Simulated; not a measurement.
The parent structure is GaN in the zinc blende structure (space group F-43m, No. 216; a = 4.498 Å).

Structures relaxed with PBEsol (plane waves to 420 eV, PAW, no SOC).

Base:

Simulated powder pattern, Mo Kα, λ = 0.71073 Å (kinematic, ideal powder, no thermal factors, no anomalous dispersion; the 10 strongest lines at most, above 2 %, up to 2θ = 40°):

| 2θ (°) | I/Imax (%) | hkl |
|---|---|---|
| 15.73 | 100 | (111) |
| 18.18 | 34 | (200) |
| 25.82 | 48 | (220) |
| 30.38 | 44 | (311) |
| 31.77 | 9.3 | (222) |
| 36.84 | 6.9 | (400) |

One thing is altered: an isotropic linear strain of −2.50 %, atoms relaxed at fixed cell.

Task: How do the reflections move or split?

Result: 
Simulated powder pattern, Mo Kα, λ = 0.71073 Å (kinematic, ideal powder, no thermal factors, no anomalous dispersion; the 10 strongest lines at most, above 2 %, up to 2θ = 40°):

```
2θ (°)  d (Å)  I/Imax (%)    hkl
------  -----  ----------  -----
16.14   2.532         100  (111)
18.65   2.193          34  (200)
26.50   1.551          47  (220)
31.18   1.322          43  (311)
32.60   1.266         9.1  (222)
37.82   1.096         6.7  (400)
```

The indices refer to the base's conventional cell; one index is shown for lines that coincide.

Whether these cells are dynamically stable was not tested. This is not the structure that GaN has at room temperature and ambient pressure.

The program is a first-principles code.
